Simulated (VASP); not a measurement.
**NaCl: transverse stress against strain**

NaCl (rock salt, Fm-3m, 21.858 Å³/atom and stress up to 0.11 GPa in the relaxed cell, cube axes along x, y and z) under an equal strain ε along x and y, with z held. PBEsol in VASP (plane waves, PAW), 480 eV, 10×10×10 Γ-centred mesh, Gaussian smearing 0.05 eV; ions are relaxed, or left where forces stay under 0.02 eV/Å, within the symmetry of each cell. Stress is positive for a compressed cell.

Here s stands for strain and y for stress zz.

| strain (%) | stress zz (GPa) |
|---|---|
| -3.00 | ? |
| -1.50 | 0.47 |
| -1.00 | 0.34 |
| -0.50 | 0.22 |
| 0.00 | 0.11 |
| 0.50 | -0.01 |
| 1.00 | -0.12 |
| 1.50 | -0.23 |

The 7 complete rows are fitted with a straight line, y against s. Means: s 0, y 0.111. About the means, the sum of products is -1.6250 and the sum of squares of s is 7.0000; the slope is their ratio. Least squares gives y = 0.111 - 0.2321·s. Residuals (row less fit): 0.011, -0.003, -0.007, -0.001, -0.005, 0.001, 0.007; standard error 0.007 (degrees of freedom: 5). The slope gives the elastic constant 2C12 = 23.2 ± 0.3 GPa (± standard error of the fit, which holds the terms cut off).

Predict the withheld y at s = -3.00 from the fit, and compare with the calculation.

y = 0.111 - 0.2321 × (-3.0) = 0.807 GPa. The calculation gives 0.85 GPa, 0.043 GPa above the prediction (4.0 % of the range of y in the table). The row lies outside the fitted rows, so this is an extrapolation. From the scatter of the fitted rows alone, a prediction at this place has a standard error of 0.011 GPa, so the miss is 3.9 times that.

A polynomial of degree 2 through the 12 other runs of the series gives 0.85 there, so most of the miss is curvature that the fit leaves out. Rows are the converged runs of the series near zero and its far end, less any whose ions stayed unrelaxed beside relaxed ones; series whose fitted rows scatter by over a few per cent of the range, as at a crossing or softening among them, aren't shown in this form. Most that stay on the fit to the last digits aren't either.
